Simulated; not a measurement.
**Pressure series in Ni3Ge**

Base system: Ni$_{3}$Ge in the Cu3Au type structure (space group Pm-3m, No. 221; a = 3.578 Å; non-magnetic; a cell from a computed database, its experimental status unchecked).

Cell and atoms are relaxed at each pressure.

Calculations: PBE, no SOC, earlier PAW set.

```tsv
pressure (GPa)	volume per atom (Å³/atom)
-2	11.580
-1	11.516
0	11.455
2.1	11.332
4.5	11.201
9	?
15	10.711
22.5	10.425
30	10.175
```

**Question.** Fit the third-order Birch–Murnaghan form P(V) = (3B₀/2)[(V₀/V)^(7/3) − (V₀/V)^(5/3)]·[1 + (3/4)(B₀′ − 4)((V₀/V)^(2/3) − 1)] (squares taken in P) to the rows shown and predict the withheld row.

**Answer.** Least squares on the printed values gives V₀ = 11.455 Å³/atom, B₀ = 190 GPa, B₀′ = 4.8; this predicts 10.976 Å³/atom, and the run gives 10.976 Å³/atom, in agreement.

Load acts through the strain it causes; cell and atoms are relaxed under it. Whether these cells are dynamically stable was not tested. No other phases were tried under pressure. Starting moments died away, wholly or in part, for the base; another magnetic solution may exist. All final runs are without spin polarisation.
